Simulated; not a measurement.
**A computed series for ZnSiP2: response to strain**

The parent structure is ZnSiP2 in the chalcopyrite structure (space group I-42d, No. 122).

```
ZnSiP2
1.0
   -2.65320     2.65320     5.18990
    2.65320    -2.65320     5.18990
    2.65320     2.65320    -5.18990
Zn Si P
2 2 4
Direct
  0.00000   0.00000   0.00000
  0.75000   0.25000   0.50000
  0.50000   0.50000   0.00000
  0.25000   0.75000   0.50000
  0.87500   0.86208   0.48708
  0.13792   0.62500   0.01292
  0.37500   0.38792   0.51292
  0.61208   0.12500   0.98708
```

Strains are applied to the cell and any free atomic positions relax.

Method: LDA, PAW, 420 eV (spin-orbit coupling left out).

```csv
isotropic strain (%),band gap (eV)
0,1.11
0.75,1.17
1.5,?
2.25,1.26
3,1.31
```

Fit E_g = E₀ + Dε (ε in %) to the rows shown and predict the withheld row.

Least squares on the printed values gives E₀ = 1.11 eV, D = 65.3 meV per % of strain (largest residual 0.01 eV); this predicts 1.21 eV, and the run gives 1.22 eV, in agreement.

Whether these cells are dynamically stable was not tested.
